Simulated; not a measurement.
Partial pair distribution functions of a relaxed model of hydrogenated amorphous carbon (C₆₀H₁₆), broadened by 0.06 Å; density 2.07 g/cm³. Method: PBE-D3(BJ), scalar-relativistic without spin-orbit coupling (plane waves to 420 eV, PAW).

It comes from a melt-quench run on a machine-learned potential (CHGNet), relaxed afterwards by DFT. The hot cell started wider than the set density and was brought back towards it in steps. It is the lowest in DFT energy of 2 quenches. It is a model cell: composition and starting density were chosen by hand, and all elements were melted together. The geometry includes D3(BJ) dispersion. A short ab initio anneal came between quench and relaxation. Its density started from a set value of 2.26 and ended at 2.07 g/cm³. The simulated quench (nominally 640 K/ps over its main leg) is rapid and tends to freeze in more defects than a deposited or slowly cooled glass has. Values belong to this one cell and scatter from quench to quench. The volume was free in the relaxation, at fixed shape. Stress components on the final sampling reach 1.5 GPa.

```
r (Å)  g C-C  g C-H  g H-H
-----  -----  -----  -----
0.85    0.00   0.00   0.00
0.95    0.00   0.34   0.00
1.05    0.00   3.57   0.00
1.15    0.03   2.56   0.00
1.25    0.52   0.12   0.00
1.35    2.32   0.00   0.00
1.45    3.68   0.00   0.00
1.55    3.40   0.00   0.00
1.65    0.76   0.00   0.06
1.75    0.05   0.00   0.64
1.85    0.00   0.01   0.49
1.95    0.01   0.12   0.58
2.05    0.07   0.98   0.77
2.15    0.09   2.44   1.77
2.25    0.54   1.42   2.09
2.35    1.27   0.89   1.93
2.45    1.90   0.89   1.34
2.55    1.80   1.06   0.75
2.65    1.38   1.08   0.86
2.75    0.97   1.22   0.98
2.85    0.72   1.07   0.62
2.95    0.78   1.19   1.01
3.05    0.83   1.43   1.49
3.15    0.77   1.18   0.80
3.25    0.76   1.26   0.82
3.35    0.83   1.28   0.91
3.45    0.79   1.18   1.42
3.55    0.94   1.16   1.49
3.65    1.02   0.97   0.63
3.75    1.28   0.80   0.53
3.85    1.23   0.73   0.79
3.95    1.00   0.90   0.52
4.05    0.93   1.02   0.65
4.15    0.87   1.05   0.67
```

Within 1.80 Å each C has 2.97 C neighbours on average.
